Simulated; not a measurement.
## H on the 1x1 (110) surface of zinc-blende GaP (cut with top plane Ga + P), one in a 2x1 cell, started at the site 'hollow Ga-Ga-P-P'

Host crystal: zinc-blende GaP, with a band gap (PBE, scalar-relativistic without spin-orbit coupling).

Calculation: PBE (plane waves to 420 eV, PAW).

Model: 21-atom slab, 8.2 Å thick at the start under the adsorbate (thin: gaps and levels are the slab's own), 3x4x1 mesh, Fermi-Dirac 0.01 eV, dipole correction, 8 atoms held, the rest relaxed; symmetry of the start imposed; spin-polarised, ending with about 0.8 μB a cell, a value that depends on the mesh; orders that need a larger cell were not tried, no spin-orbit, no U, no dispersion correction. The slab shows no gap over 0.04 eV on its mesh. At the end it is bonded to P. In PBE it is, or lies within 0.03 eV of, the lowest of the starts that converged.

```json
{
  "adsorption energy against ½ H2(g)": "0.60 eV",
  "work_function_of_the_top_face": "3.57 eV",
  "change_of_the_step_from_the_bottom_to_the_top_vacuum_level_against_the_clean_slab": "-0.65 eV",
  "energy_released_by_relaxation": "1.56 eV",
  "height of the binding atom over the mean of the host atoms within 0.3 Å of the top one": "0.751 Å",
  "nearest_host_atoms_of_the_binding_atom": "P at 1.42 Å, Ga at 3.08 Å, Ga at 3.13 Å",
  "largest_move_of_a_host_atom": "0.38 Å",
  "note": "in the relaxation the adsorbate left its starting site by 2.0 Å",
  "cost": "around 28 core-minutes (rough)"
}
```

A negative adsorption energy means that the adsorbate is more stable on the surface than in its reference.
